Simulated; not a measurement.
Chalcopyrite LiInTe₂: smallest direct gap on the k points sampled by level of theory

No measured gap is used here.

| level (code) | value (eV) | cell (Å³/atom) |
|---|---|---|
| LDA+SOC | 1.14 | 31.88 |
| PBE | 1.39 | 34.08 |
| revPBE | 1.39 | 35.42 |
| rVV10 | 1.22 | 33.70 |
| r²SCAN+SOC | 1.77 | 31.88 |
| HSE06 | 2.29 | 33.17 |
| G0W0@PBEsol | 2.43 ± 0.08 | 31.88 |

Computed values are for a static lattice. Spin–orbit coupling is included only where a level's name says +SOC; with heavier elements it mostly lowers gaps and can invert bands.  The ± on the G0W0 value is a rough bar, nearly all of it the change in the gap from a 2×2×2 to a 4×4×4 k mesh. revPBE: the cell is over a tenth larger than the published one, in the same chalcopyrite structure; this functional tends to overestimate volumes. Values are at the level's own relaxed cell; LDA+SOC at the measured cell (atoms relaxed with PBEsol); r²SCAN+SOC at the measured cell (atoms relaxed with PBEsol); G0W0@PBEsol at the measured cell. Cutoffs and k meshes differ between the levels. The program's density-functional and Hartree–Fock values are scalar-relativistic unless marked +SOC, with PAW data made under PBE.

The program is a quantum-chemistry and plane-wave code.
